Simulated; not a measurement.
```xyz
2
Lattice="0.0000 3.0508 3.0508 3.0508 0.0000 3.0508 3.0508 3.0508 0.0000" Properties=species:S:1:pos:R:3 pbc="T T T"
Pb     0.0000     0.0000     0.0000
Se     3.0508     3.0508     3.0508
```

Computed with PBEsol with spin-orbit coupling, rigid bands (plane waves, PAW). Cell: cell and atoms relaxed with PBEsol.

Q: What conductivity effective mass do dilute holes have at 300 K?

A: 0.29 mₑ.

Q: What conductivity effective mass do dilute electrons have at 300 K?

A: 0.26 mₑ.

Q: And the band gap?

A: 0.31 eV at this level, which is above the measured gap of PbSe.

Rigid bands, one relaxation time for all states, no polarons. With spin-orbit coupling this level can invert the band order at L, and then gap and masses differ in kind from the real crystal's. The too wide gap and masses well above the measured ones suggest that this happens here, so don't take these values for real PbSe.
